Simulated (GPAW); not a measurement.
Band structure of Os (P-1, 2 atoms in the cell).

```
Os
1.0
    2.74613     0.00000     0.00000
   -1.37306     2.37822     0.00000
    0.00000     0.00000     4.32631
Os
2
Direct
  0.32789   0.66029   0.25341
  0.67211   0.33971   0.74659
```

Level of theory: PBE, GPAW PAW datasets PBE (gpaw-data 1.0.1) (plane waves; GPAW).

Settings: mode = pw; ecut = 600 eV; xc = PBE; kpts = 9 9 5; mesh shift (steps) = 0 0 0; occupations.name = fermi-dirac; occupations.width = 0.1 eV; nbands = -8; convergence.density = 1e-05 e/electron; symmetry.symmorphic = false; symmetry.tolerance = 0.0005; maxiter = 150; bandpath_npoints = 40.

The starting cell comes from a database of computed structures (which also holds hypothetical and non-ambient phases and stackings), without a prior relaxation at this level. Its atoms were displaced at random from the sites of space group no. 194. Spin-orbit coupling is off. Spin polarisation is off.

Levels in eV from the Fermi level, bands 11 to 18:
```json
[
 {"point": "Γ", "11": "-2.88", "12": "-2.36", "13": "-2.30", "14": "-1.79", "15": "-1.56", "16": "-0.08", "17": "1.38", "18": "1.67"},
 {"point": "M", "11": "-3.10", "12": "-2.78", "13": "-1.99", "14": "1.82", "15": "2.43", "16": "2.55", "17": "4.30", "18": "5.45"},
 {"point": "K", "11": "-3.56", "12": "-3.46", "13": "-1.45", "14": "1.30", "15": "1.38", "16": "1.94", "17": "5.13", "18": "5.15"},
 {"point": "A", "11": "-3.37", "12": "-3.36", "13": "-3.33", "14": "-3.32", "15": "0.63", "16": "0.73", "17": "0.79", "18": "0.87"},
 {"point": "L", "11": "-1.48", "12": "-1.18", "13": "-0.25", "14": "-0.21", "15": "2.15", "16": "2.21", "17": "2.98", "18": "3.17"},
 {"point": "H", "11": "-3.54", "12": "-3.54", "13": "-1.60", "14": "-1.35", "15": "1.46", "16": "1.47", "17": "8.09", "18": "8.09"}
]
```

Bands cross the Fermi level along this path, so the cell is metallic at this level.
